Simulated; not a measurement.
A structure of (Au,Pt) alloy cell Au3Pt (face-centred cubic start) off equilibrium:

```yaml
crystal:
  lattice:
    - [4.11695, 4.11672, 4.11767]
    - [4.11684, -4.11561, 4.11667]
    - [4.11511, -4.11661, -4.11594]
  atoms:
    - { symbol: Au, position: [0.00666, 0.74980, 0.75213] }
    - { symbol: Pt, position: [0.25204, 0.99575, 0.75212] }
    - { symbol: Au, position: [0.99805, 0.49570, 0.49815] }
    - { symbol: Au, position: [0.49753, 0.25012, 0.75216] }
    - { symbol: Au, position: [0.25205, 0.75381, 0.50172] }
    - { symbol: Au, position: [0.74817, 0.49964, 0.75222] }
    - { symbol: Pt, position: [0.99771, 0.24980, 0.25227] }
    - { symbol: Au, position: [0.49336, 0.00022, 0.49748] }
    - { symbol: Au, position: [0.25198, 0.49973, 0.24812] }
    - { symbol: Au, position: [0.75218, 0.25371, 0.49453] }
    - { symbol: Pt, position: [0.49729, 0.75015, 0.24256] }
    - { symbol: Au, position: [0.00625, 0.00035, 0.00239] }
    - { symbol: Au, position: [0.25181, 0.24620, 0.00199] }
    - { symbol: Au, position: [0.74785, 0.00418, 0.24782] }
    - { symbol: Pt, position: [0.50240, 0.50462, 0.00236] }
    - { symbol: Au, position: [0.74467, 0.74622, 0.00197] }
```

Calculation: r2SCAN (plane waves to 500 eV, PAW). Scalar-relativistic, without spin–orbit coupling. Its k-point mesh 6×6×6, Fermi–Dirac width 0.05 eV.

**Question.** What forces act on the atoms (eV/Å, in the order given), and what is the pressure?

**Answer.** 
```csv
atom,Fx,Fy,Fz
Au1,-0.136,-0.054,-0.062
Pt2,0.035,-0.018,0.027
Au3,0.148,-0.060,0.058
Au4,-0.002,0.055,0.068
Au5,-0.099,0.043,-0.081
Au6,0.006,0.051,0.057
Pt7,-0.007,0.069,0.064
Au8,0.130,0.060,0.061
Au9,0.011,-0.049,-0.061
Au10,-0.026,-0.058,-0.170
Pt11,0.112,-0.049,-0.042
Au12,-0.135,-0.062,-0.058
Au13,-0.003,-0.049,0.065
Au14,0.011,0.044,-0.058
Pt15,-0.118,0.037,-0.032
Au16,0.074,0.040,0.162
```

Pressure: -4.92 GPa.
